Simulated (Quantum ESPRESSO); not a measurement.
# Short convergence ladders for a (001) slab of MgO (cut from a parent of space group no. 225; 8 atoms in the cell)

```xyz
8
Lattice="2.9680 0.0000 0.0000 -2.9680 2.9680 0.0000 0.0000 0.0000 20.2960" Properties=species:S:1:pos:R:3 pbc="T T T"
Mg     0.0000     0.0000     9.0987
Mg    -1.4840     1.4840     7.0000
Mg     0.0000     0.0000    13.2960
Mg    -1.4840     1.4840    11.1974
O     -1.4840     1.4840     9.0987
O      0.0000     0.0000     7.0000
O     -1.4840     1.4840    13.2960
O      0.0000     0.0000    11.1974
```

Base method: PBE, GBRV 1.5 ultrasoft (PBE) pseudopotentials (plane waves; Quantum ESPRESSO).

Base settings: ecutwfc = 40 Ry; ecutrho = 200 Ry; occupations = smearing; smearing = fd; degauss = 0.00147 Ry; potentials = {Mg: mg_pbe_v1.4.uspp.F.UPF, O: o_pbe_v1.2.uspp.F.UPF}; K_POINTS = automatic 5 5 1 0 0 0; conv_thr = 1e-11 Ry; mixing_beta = 0.2.

The count of work is k-points × plane waves × bands × iterations; it is no time. Core times come from one kind of shared machine, to one figure; runs under 30 s give none.

**The k-point mesh**

Only quantities that move along the ladder and can be compared are tabulated.

```csv
K_POINTS,free energy less the last step's (meV/atom),largest difference of a force vector from the last step's (eV/Å),gap on the mesh (eV),count of work / last,core time / last (rough)
automatic 3 3 1 0 0 0,17.48,0.029,3.313,0.025,0.05
automatic 5 5 1 0 0 0,0.52,0.001,3.338,0.050,0.09
automatic 6 6 1 0 0 0,0.11,0.000,3.339,0.083,0.1
automatic 8 8 1 0 0 0,0.01,0.000,3.340,0.13,0.1
automatic 11 11 1 0 0 0,0.00,0.000,3.340,0.17,0.2
automatic 15 15 1 0 0 0,0.00,0.000,3.340,0.30,0.3
automatic 29 29 1 0 0 0,0.00,0.000,3.340,1.0,1
```

Coarsest K_POINTS that holds the free energy within 1 meV/atom of the last step, with all finer ones: automatic 5 5 1 0 0 0, at 0.050 of the last step's count of work and about 0.09 of the last step's time; the step before is off by 17 meV/atom.

Coarsest K_POINTS that holds the forces within 0.02 eV/Å of the last step, with all finer ones: automatic 5 5 1 0 0 0, at 0.050 of the last step's count of work and about 0.09 of the last step's time; the step before is off by 0.029 eV/Å.

**The depth of the slab**

On a (001) slab of MgO (cut from a parent of space group no. 225; 4 atoms in the cell), and deeper slabs.

The mesh stays at the base's, so the ladder's end is converged at best in this setting alone.

Only quantities that move along the ladder and can be compared are tabulated.

```csv
atoms,gap on the mesh (eV),count of work / last,core time / last (rough)
4,3.148,0.055,0.07
8,3.338,0.13,0.2
12,3.386,0.24,0.2
16,3.391,0.38,0.3
24,3.390,0.77,0.8
28,3.387,1.0,1
```

Smallest size that holds the gap on the mesh within 0.1 eV of the last step, with all finer ones: 8, at 0.13 of the last step's count of work and about 0.2 of the last step's time; the step before is off by 0.24 eV.

On the base run: the starting cell has typed, rounded lattice constants, without a prior relaxation at this level. The slab is cut from that crystal, and its faces are unrelaxed. Its lattice was rescaled by up to half a per cent. Spin polarisation is off, though cut faces can carry moments; a gap of a slab can lie between surface states.
